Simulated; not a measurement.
The starting structures come from a database of crystals and need not be the phases stable at ambient conditions.

 Where the default PAW files enter, the runs use the earlier of the program's two default sets.

By LDA and PBEsol, the system below comes out a metal.

Consider the following.

```
CELL_PARAMETERS angstrom
      3.99013     0.00000     0.00000
      0.00000     4.07549     0.00000
      0.00000    -2.03774     3.52948
ATOMIC_POSITIONS crystal
  Y  0.00000 0.00000 0.00000
  Si 0.50000 0.66667 0.33333
  Si 0.50000 0.33333 0.66667
```

Space group of this cell: P6/mmm. The cell is taken as given; by PBEsol its mean pressure is -2.3 GPa.

The current runs along the normal of the first two printed vectors, the (100) plane. All runs by the program, plane waves and PAW, without spin-orbit coupling; the base is PBEsol.

```
run                                                      mean pressure (GPa)  G/A, both spins (10¹⁵ S/m²)
-------------------------------------------------------  -------------------  ---------------------------
base                                                                    -2.3                         1.02
all lengths scaled by 0.98                                               3.4                          ___
all lengths scaled by 1.02                                              -6.5                          ___
lda in place of pbesol                                                  -4.4                         1.02
lengths across the current scaled by 0.98, ions clamped                  1.3                         1.07
lengths across the current scaled by 1.02, ions clamped                 -5.2                         0.96
lengths along the current scaled by 0.97, ions clamped                   0.7                         0.93
lengths along the current scaled by 1.03, ions clamped                  -4.6                         1.05
```

Question: Some entries are withheld; supply them.

Answer: 
- all lengths scaled by 0.98, G/A, both spins (10¹⁵ S/m²): 1.03
- all lengths scaled by 1.02, G/A, both spins (10¹⁵ S/m²): 1.01
